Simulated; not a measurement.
Start from PbTiO$_{3}$ (space group P4mm, No. 99; a = 3.860 Å, c = 4.260 Å). Axes: x, y, z lie along a, b, c of the conventional cell.

Level of theory: PBEsol, no spin-orbit coupling.

For the base:

| Quantity | Result |
|---|---|
| Band gap | 1.70 eV |

Modification: uniaxial stress, 5 GPa compression along x; all other stress components relax to zero.

Question: What does the calculation give for the mean lateral Poisson ratio, band gap, secant Young's modulus along x and hole mass after the change?

Answer: The mean lateral Poisson ratio comes out as 0.91; the band gap grows by 0.08 eV to 1.78 eV; the secant Young's modulus along x amounts to 100 GPa; the hole mass comes out as 0.62 mₑ along x, 0.33 mₑ along y, 1.1 mₑ along z (at X).

Spin-orbit coupling, missing from the scalar runs, can matter with Pb. Load acts through the strain it causes; cell and atoms are relaxed under it. Effective masses come from finite differences of ±0.01 Å⁻¹. Beyond what the load breaks, stability against distortions was not tested. All final runs are without spin polarisation.
